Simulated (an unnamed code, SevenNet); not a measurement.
For ZrAl3 (Pm-3m, No. 221, 4 atoms in the cell; start mp-569775; a measured phase of this formula has another space group), the machine-learned potential SevenNet-l3i5 (trained on PBE and PBE+U data) gives:

| Item | Value |
|---|---|
| equilibrium lattice constant a | 4.107 Å |
| enthalpy of formation | -0.498 eV/atom |

Task: What does PBE (unnamed code, plane waves, PAW) give for the same quantities?

Result: 
- lattice constant a: 4.105 Å (is nearly the same)
- formation enthalpy: -0.462 eV/atom (moves by +0.036 eV/atom)

Changes are worked out from the printed values.

Unless a cell is named, each level is at its own relaxed cell (SevenNet-l3i5 17.32, PBE 17.29 Å³/atom).

Caveats: the relaxation could not lower the start's symmetry, so the cell can be a saddle point above a distorted one (SevenNet-l3i5, PBE). The unnamed code's density-functional and Hartree–Fock values are scalar-relativistic unless marked +SOC, with PAW data made under PBE.

A start named mp-… is a Materials Project structure, which need not be a measured phase.
